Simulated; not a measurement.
**Response to strain and stress in HgSe**

Take HgSe in the zinc blende structure (space group F-43m, No. 216; a = 6.260 Å) as the base. Axes: x, y, z lie along the cube axes.

Strains are applied to the cell and any free atomic positions relax; under biaxial strain the out-of-plane vector relaxes too; under stress the whole cell relaxes.

The values are results of PBE (PAW, spin-orbit coupling left out), not measurements.

Candidates:
(a) uniaxial stress, 1 GPa tension along x
(b) biaxial strain +1.85 %, plane normal [001], relaxed out of plane
(c) uniaxial strain ε_yy = +0.85 %

Notes on the quantities. energy relative to the base: free energy F.

Problem. Order them by energy relative to the base, lowest first.

Solution. (c) uniaxial strain ε_yy = +0.85 % (+0.4 meV/atom), (b) biaxial strain +1.85 %, plane normal [001], relaxed out of plane (+2.3 meV/atom), (a) uniaxial stress, 1 GPa tension along x (+3.9 meV/atom)

Beyond what the load breaks, stability against distortions was not tested. The final runs are not spin-polarised.
